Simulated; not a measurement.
Consider KTlS2 (space group R-3m, No. 166; a = 3.984 Å, c = 21.707 Å (hexagonal axes); a hypothetical phase, not in the database extracts checked).

The values are results of an electronic-structure code, PBEsol, PAW, cutoff 420 eV, spin-orbit coupling left out, not measurements.

One change was made to it. Results:

The width of the top valence band goes up by 0.02 eV (0.50 eV → 0.52 eV); the smallest direct gap rises by 0.075 eV to 1.09 eV.

**Question.** Which of these changes matches the shifts?
(A) pressure 9 GPa
(B) pressure 0.9 GPa
(C) pressure 4.5 GPa
(D) pressure 15 GPa
(E) pressure 2.1 GPa

**Answer.** B, pressure 0.9 GPa. For comparison, the smallest direct gap in the other runs: pressure 9 GPa gives 1.60 eV; pressure 4.5 GPa gives 1.36 eV; pressure 15 GPa gives 1.74 eV; pressure 2.1 GPa gives 1.19 eV.

With Tl present, leaving out spin-orbit coupling can change the band edges. Load acts through the strain it causes; cell and atoms are relaxed under it. Stability against distortions was not tested. Competing high-pressure phases were not computed.
